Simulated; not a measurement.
## CsPbCl3: response to strain

The parent structure is CsPbCl$_{3}$ in the cubic perovskite structure (space group Pm-3m, No. 221; a = 5.521 Å).

Strains are applied to the cell and any free atomic positions relax.

Level of theory: plane-wave PAW DFT at the LDA level (unnamed code 420 eV), scalar-relativistic without spin-orbit coupling.

```
isotropic strain (%)  pressure (GPa)
--------------------  --------------
0                                0.0
0.6                             -0.5
1.2                                ?
1.8                             -1.4
2.4                             -1.8
3                               -2.1
```

### Question
Fit P = P₀ − Bδ + Cδ² with δ = (1 + ε)³ − 1 to the rows shown and predict the withheld row.

### Answer
Least squares on the printed values gives P₀ = 0.0 GPa, B = 29.9 GPa, C = 76.1 GPa (largest residual 0.0 GPa); this predicts -1.0 GPa, and the run gives -1.0 GPa, in agreement.

Whether these cells are dynamically stable was not tested. Many cubic perovskites are stable only at high temperature; tilts and polar distortions were not tested. This is not the structure that CsPbCl3 has at room temperature and ambient pressure.
